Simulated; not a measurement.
The parent structure is AlN in the zinc blende structure (space group F-43m, No. 216; a = 4.4032 Å). Axes: x, y, z lie along the cube axes.

The values are results of PBE (plane waves to 420 eV, PAW, without spin-orbit coupling), not measurements.

It is then changed as follows: tensor shear ε_xy = +1.71 % (engineering shear γ = 0.0342); the atoms relax in the strained cell.

### Question
Predict the stress tensor and what it implies for the stiffness.

### Answer
Stress of the strained cell less that of the base (GPa, compression positive):
```
   0.15   -6.09    0.00
  -6.09    0.15    0.00
   0.00    0.00   -0.06
```

Then −Δσ/γ with γ = 2ε = 0.0342 gives secant stiffness values (nonlinear terms included at this strain): C66 ≈ 178 GPa.

As a check, the harmonic strain energy −½ V₀ Δσ:ε is 6.9 meV/atom; the computed energy rise is 6.9 meV/atom.

Stability against distortions was not tested. This is not the structure that AlN has at room temperature and ambient pressure.

The program is an electronic-structure code.
